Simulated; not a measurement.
The reference is BN in the h-BN type structure (space group P6_3/mmc, No. 194; a = 2.500 Å, c = 6.411 Å; layered, stacked along the Cartesian z axis). Axes: x lies along a and z along c of the hexagonal cell.

The values are results of DFT with PBEsol-D3(BJ), PAW potentials and a 420 eV plane-wave cutoff, no spin-orbit coupling, not measurements.

For the base:

| Quantity | Result |
|---|---|
| Smallest direct gap | 4.49 eV |

Now apply this change: tensor shear ε_yz = +2.04 % (engineering shear γ = 0.0408); the atoms relax in the strained cell.

**Question.** Predict the new stress.

**Answer.** The stress (xx, yy, zz, yz, xz, xy; compression positive) is (-0.06, -0.21, 0.06, -0.26, 0.00, 0.00) GPa.

**Question.** Estimate the effect on the smallest direct gap.

**Answer.** The smallest direct gap falls by 0.114 eV to 4.37 eV.

**Question.** What happens to the energy relative to the base?

**Answer.** The energy is nearly the same.

No phonon test of stability was made.
